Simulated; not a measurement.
# What In on a B site, symmetric start does to BN

The reference is a 16-atom supercell of BN in the zinc blende structure (space group F-43m, No. 216; a = 3.625 Å) at its relaxed geometry.

The change: one B atom is replaced by In, atoms relaxed at fixed cell.

The values are results of PBE, spin-orbit coupling left out, not measurements. Γ-centred 6×6×6 mesh, Fermi–Dirac width 0.01 eV.

```tsv
quantity	base	changed	shift
pressure	0.0 GPa	78.3 GPa	+78.3 GPa
largest displacement of a host atom from its site in the perfect cell	–	0.24 Å	–
mean distance from the defect site to its nearest host atoms	157 pm	181 pm	+24 pm
```

Other magnetic orders, which the real material may have, were not ruled out. The cell is small, so the values are those of an ordered compound at a high defect concentration; dilute-limit values will differ. The defect started on the symmetric site and kept its symmetry, so it may sit on a saddle. Seeded moments were not kept for In on a B site. The defect cell is spin-polarised and ends with 0.0 μB.
